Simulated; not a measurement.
Consider this model of amorphous Si64.

```xyz
64
Lattice="11.0056 0.0000 0.0000 0.0000 11.0056 0.0000 0.0000 0.0000 11.0056" Properties=species:S:1:pos:R:3 pbc="T T T"
Si     8.1869     7.2966     2.0563
Si     7.4866     2.1380     3.3328
Si     9.2946     1.3650     2.1288
Si     5.5914     8.9720     0.3931
Si     8.5481    10.7525     8.0406
Si     6.3842     4.1926     3.2294
Si     6.2549    10.0928     7.9189
Si     0.3487     6.4133     9.9498
Si     3.1695     7.0163     6.9601
Si     7.9750     9.0773     0.3873
Si     0.8417     0.9046     9.2410
Si    10.6107     7.2066     6.0940
Si     6.7451     5.4982     1.2520
Si     1.5701     3.8384     7.3007
Si     3.9817     3.3336     7.6100
Si     0.8807     3.5327     2.7824
Si    10.8390     8.7381     4.2793
Si     0.2735     4.2050     9.2562
Si    10.2839     3.2541     1.0781
Si    10.2850     0.0559     3.8753
Si     2.1587     0.7095     5.5727
Si     8.3707     4.1038     6.7749
Si     7.1558     7.4826     4.2697
Si     9.6004     0.7224     6.0738
Si     1.5645     5.6564     5.7219
Si     8.3315     6.5113     6.1272
Si     5.8320     1.2541    10.9413
Si     5.5360     1.2132     2.2868
Si     5.6357     5.7122     4.8353
Si     5.1032     3.2304     9.8564
Si     0.9575     9.7870     0.6700
Si     4.8112    10.0120     2.3804
Si     4.4214     2.8514     3.5078
Si     5.9271     0.2876     5.9289
Si     4.7797    10.4595     9.8063
Si     2.4320    10.4911     2.3648
Si     1.9797     9.6094     4.5091
Si     1.0145     7.4293     0.9614
Si    10.7048     5.0981     4.0454
Si     4.9118     5.4332     7.1057
Si     2.3740    10.1316     9.7883
Si     3.7193     8.2295     5.0329
Si    10.0058     3.2073     5.3052
Si    10.4711     7.0136     2.6773
Si     4.1919     1.8646     5.7185
Si     3.0168     4.3652     2.4236
Si     7.6363     2.0212     5.6852
Si     5.7161     9.3774     4.4786
Si     5.0847     6.7595     0.0174
Si     9.0047     8.7947     9.2209
Si     9.4528     1.2295     9.5561
Si     3.3834     6.0465     4.0830
Si     2.2850     7.9349     8.9279
Si     3.1878     3.9772     0.0867
Si    10.9753     7.9558     8.2946
Si     7.3326     7.8783     7.8557
Si     8.1314     0.4525     0.3341
Si     7.1394     4.4947    10.1299
Si     6.1242     6.2282     8.9469
Si     0.6138     1.6473     6.9967
Si     1.2161     2.6722    10.7628
Si     2.7897     6.3142    10.8776
Si     9.0015     3.5300     9.0263
Si     1.3312     1.2927     3.4849
```

Level of theory: PBE, scalar-relativistic without spin-orbit coupling (plane waves to 420 eV, PAW).

Preparation: random packing, a CHGNet melt and quench, and a DFT relaxation. It is a model cell: composition and starting density were chosen by hand, and all elements were melted together. No dispersion term was used. Its density started from a set value of 2.26 and ended at 2.24 g/cm³. The quench (nominally 480 K/ps over its main leg) was far faster than any real one, so the model tends to hold more defects than a real film. One small periodic cell is one sample of the glass; other quenches scatter about these values. The volume was free in the relaxation, at fixed shape. Stress components on the final sampling reach 0.5 GPa. On a 2×2×2 Γ-centred mesh force components of up to 0.22 eV/Å stay, since the relaxation ran on one k-point at (1/4, 1/4, 1/4).

Bonds are counted up to Si-Si 2.72 Å.

Give the coordination numbers, mean bond lengths and angles.


```
Quantity                                                 Value
-----------------------  -------------------------------------
Mean coordination of Si   4.06 (2 with 3, 56 with 4, 6 with 5)
Mean Si-Si bond          2.393 Å (spread 0.068 Å, 130 counted)
Bond angle at Si                     mean 107.3°, spread 17.6°
```

Which atoms depart from the most common coordination of their element?

Si8 has 5 (Si55 2.29 Å, Si18 2.32 Å, Si38 2.35 Å, Si62 2.61 Å, Si53 2.67 Å); Si19 has 3 (Si16 2.36 Å, Si3 2.38 Å, Si61 2.42 Å); Si24 has 5 (Si47 2.39 Å, Si20 2.40 Å, Si60 2.41 Å, Si5 2.43 Å, Si43 2.63 Å); Si25 has 5 (Si14 2.41 Å, Si9 2.44 Å, Si52 2.48 Å, Si12 2.53 Å, Si39 2.57 Å); Si31 has 3 (Si36 2.35 Å, Si38 2.38 Å, Si41 2.38 Å); Si47 has 5 (Si2 2.36 Å, Si24 2.39 Å, Si34 2.45 Å, Si22 2.46 Å, Si43 2.68 Å); Si53 has 5 (Si9 2.34 Å, Si41 2.36 Å, Si55 2.40 Å, Si62 2.59 Å, Si8 2.67 Å); Si62 has 5 (Si49 2.34 Å, Si38 2.36 Å, Si54 2.38 Å, Si53 2.59 Å, Si8 2.61 Å).

What Bader charges do the atoms carry, from a run on one k-point at (1/4, 1/4, 1/4)?

Means (range): Si -0.00 e (-0.26 to +0.10).
```
atom  charge (e)
----  ----------
Si1        +0.04
Si2        -0.03
Si3        +0.10
Si4        +0.01
Si5        -0.04
Si6        -0.07
Si7        -0.01
Si8        -0.26
Si9        -0.04
Si10       +0.01
Si11       +0.03
Si12       +0.04
Si13       +0.02
Si14       +0.00
Si15       -0.00
Si16       -0.02
Si17       +0.03
Si18       +0.10
Si19       +0.05
Si20       +0.02
Si21       -0.05
Si22       -0.07
Si23       +0.00
Si24       -0.01
Si25       -0.12
Si26       +0.07
Si27       -0.02
Si28       -0.03
Si29       -0.02
Si30       +0.02
Si31       +0.09
Si32       -0.02
Si33       -0.04
Si34       +0.02
Si35       +0.00
Si36       -0.04
Si37       +0.01
Si38       +0.03
Si39       -0.08
Si40       +0.03
Si41       +0.07
Si42       -0.02
Si43       +0.10
Si44       +0.08
Si45       +0.05
Si46       +0.04
Si47       -0.04
Si48       +0.04
Si49       +0.02
Si50       +0.03
Si51       +0.03
Si52       -0.04
Si53       -0.08
Si54       +0.05
Si55       -0.04
Si56       -0.01
Si57       +0.05
Si58       +0.02
Si59       -0.03
Si60       -0.02
Si61       -0.02
Si62       -0.07
Si63       +0.05
Si64       -0.01
```
